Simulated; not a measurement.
Input and output of a zone-centre phonon calculation for Os (P6_3/mmc, 2 atoms in the cell).

Level of theory: PBE (plane waves, PAW).

```xyz
2
Lattice="2.6918 0.0000 0.0000 -1.3459 2.3311 0.0000 0.0000 0.0000 4.2406" Properties=species:S:1:pos:R:3 pbc="T T T"
Os     0.0000     1.5541     1.0602
Os     1.3459     0.7770     3.1805
```

Reference input (self-consistent single point, DFT, PBE, plane waves, default PAW files): basis.ecutwfc = 420 eV; kpoints.mp_grid.grid = 18 18 10; hamiltonian.xc = pbe; hamiltonian.pseudopotentials = {kind: paw} (the program's default PAW files); scf.occupations.method = cold; scf.occupations.width = 0.1 eV. This run's input differs from it in these lines:

```diff
@@ -22,6 +22,6 @@
     width: 0.1
-output:
-  forces: true
-  eigenvalues: true
-  stress: true
+  convergence:
+    dr2_threshold: 1.0e-04 eV
+phonons:
+  method: dfpt
```

Output, abridged:

```
SCF iter   1: F=—  HF=-22768.897745 eV  |F-HF|=—  |Δ(HF+E_count)|=         —  Δρ=9.53e-3  dr2=8.08e-3  ethr=1.77e-3  ⟨swp⟩=4.8  Hψ=42716  notcnv=0
all-band conjugate gradients solve this SCF's bands
preconditioner: auto → none
SCF iter   2: F=—  HF=-22768.900549 eV  |F-HF|=—  |Δ(HF+E_count)|=   2.80e-3  S|Δr|=    0.00e0  Δρ=5.57e-3  dr2=2.72e-3  ethr=2.53e-5  ⟨swp⟩=1.9  Hψ=18539  notcnv=0
SCF iter   3: F=—  HF=-22768.901904 eV  |F-HF|=—  |Δ(HF+E_count)|=   1.35e-3  S|Δr|=    0.00e0  Δρ=2.57e-4  dr2=1.07e-5  ethr=8.51e-6  ⟨swp⟩=2.0  Hψ=15126  notcnv=0
SCF iter   4: F=-22768.901908 eV  HF=-22768.901908 eV  |F-HF|=9.66e-8  |Δ(HF+E_count)|=   4.19e-6  S|Δr|=    0.00e0  Δρ=6.11e-5  dr2=4.40e-7  ethr=3.33e-8  ⟨swp⟩=11.2  Hψ=81357  notcnv=0
SCF 1 converged in 4 iterations: F = -22768.901908 eV  dr2 = 4.40e-7
DFPT response loops at Γ: preconditioner auto → Kerker (q_TF=auto, 2.813 Å⁻¹) (partly filled bands, converged f_vac=0.000) …
Stability not checked (fill_not_monotonic)
Free energy (F): -22768.901908 eV
Internal energy: -22768.901752 eV  (E = F + TS)
E sigma→0 (E₀):  -22768.901856 eV
Entropy (-TS):   -0.000155 eV (-0.078 meV/atom)
Fermi energy:    27.610589 eV
   [... lines left out ...]
  ASR residual: 3.417e-2 → 0.000e0 eV/Å²; symmetrization residual: 8.889e-6 eV/Å²
  ASR residual per site (eV/Å²): 3.42e-2 3.42e-2
  Γ frequencies (cm⁻¹): 0.00 0.00 0.00 184.20 184.20 261.04
  non-analytic LO–TO correction: not included (Born effective charges unavailable; polar crystals: no LO–TO splitting at Γ)
```

The run converged in 4 iterations. 

Summary of the result:
```
Quantity                                                                   Value
--------------------------------------------------------  ----------------------
Free energy E − TS (on the zero of these files)                   -22768.9019 eV
Fermi level (on the code's own zero)                                    27.61 eV
Zone-centre frequencies (cm⁻¹; negative means imaginary)  0, 0, 0, 184, 184, 261
```

The starting cell comes from a database of computed structures (which also holds hypothetical and non-ambient phases and stackings), without a prior relaxation at this level. Its lattice was rescaled by a random factor within 2.5 % of one, which leaves it compressed, at about 33 GPa at this level, so the frequencies are not those of Os at ambient pressure. Spin polarisation is off.

Cost on one core of a shared machine: roughly 50 s.

Keys are those of the program.
